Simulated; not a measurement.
## Alloy series in AlP

Start from AlP in the zinc blende structure (space group F-43m, No. 216; a = 5.471 Å).

The other end (x = 1) is LuP in the zinc blende structure (space group F-43m, No. 216; a hypothetical phase, not in the database extracts checked): 28.19 Å³/atom, gap 1.54 eV; this end may not be an ambient phase.

Lu replaces a fraction x of Al; each row is one arrangement (x, atoms in the cell, starting space group or random), fully relaxed.

Calculations: DFT with PBEsol, PAW potentials and a 420 eV plane-wave cutoff, no spin-orbit coupling.

Notes on the quantities. mixing energy: against an end that may be hypothetical.

```json
[
 {"change": "base", "band gap": "1.45 eV", "mixing energy": "–", "volume per atom": "20.46 Å³"},
 {"change": "x(Lu) = 0.25, 8 atoms, P-43m", "band gap": "1.70 eV", "mixing energy": "+89 meV/atom", "volume per atom": "22.35 Å³"},
 {"change": "x(Lu) = 0.25, 8 atoms, I-42m", "band gap": "1.42 eV", "mixing energy": "+69 meV/atom", "volume per atom": "22.30 Å³"},
 {"change": "x(Lu) = 0.667, 6 atoms, I-4m2", "band gap": "0.90 eV", "mixing energy": "+76 meV/atom", "volume per atom": "25.46 Å³"},
 {"change": "x(Lu) = 0.75, 8 atoms, I-42m", "band gap": "1.31 eV", "mixing energy": "+64 meV/atom", "volume per atom": "26.19 Å³"},
 {"change": "x(Lu) = 0.75, 8 atoms, P-43m", "band gap": "0.92 eV", "mixing energy": "+78 meV/atom", "volume per atom": "26.23 Å³"},
 {"change": "x(Lu) = 0.75, 8 atoms, P-4m2", "band gap": "0.97 eV", "mixing energy": "+61 meV/atom", "volume per atom": "26.12 Å³"}
]
```

Each cell is one ordered arrangement of few atoms, which overstates ordering effects compared with a random alloy. No phonon test of stability was made.
